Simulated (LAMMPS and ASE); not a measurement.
Interatomic potentials scored against PBE on 6 thermal frames of CuZr melt or glass, 48 atoms, from CHGNet MD at 1510 K and 0 GPa (started from the melt; by its diffusion the run was liquid).

Reference: DFT, PBE, plane waves, the unnamed code's default PAW set, run with the unnamed code at one k-point, whose own sampling error enters the misses (most for metals); rms force 0.84 eV/Å, static pressure -0.9 GPa, which carries the basis error of a finite cutoff. Potentials ran in LAMMPS and ASE. The frames were drawn by CHGNet 0.3.0, which favours it. The MPtrj networks were trained on PBE and PBE+U, and their training set holds relaxations of crystals, many of these compositions among them. Potentials trained on another functional, or fitted to measurement, also carry the gap between that and the reference.

- SevenNet-0: SevenNet-0, trained on MPtrj
- EAM-type CuZr_mm.eam.fs: classical MD, LAMMPS pair style eam/fs, file CuZr_mm.eam.fs
- CHGNet r2SCAN: CHGNet transfer-learned on r2SCAN data
- SevenNet-l3i5: SevenNet-l3i5, trained on MPtrj
- CHGNet 0.3.0: CHGNet 0.3.0, trained on MPtrj (PBE and PBE+U)

```csv
potential,force RMSE (eV/Å),RMSE over rms force,force correlation,relative energy RMSE (meV/atom),static pressure miss (GPa)
SevenNet-l3i5,0.19,0.22,0.98,7.3,+0.3
SevenNet-0,0.20,0.24,0.97,7.3,-0.4
CHGNet 0.3.0,0.22,0.26,0.97,8.3,-0.4
EAM-type CuZr_mm.eam.fs,0.29,0.34,0.94,7.4,-0.9
CHGNet r2SCAN,0.45,0.54,0.95,15,-2.9
```
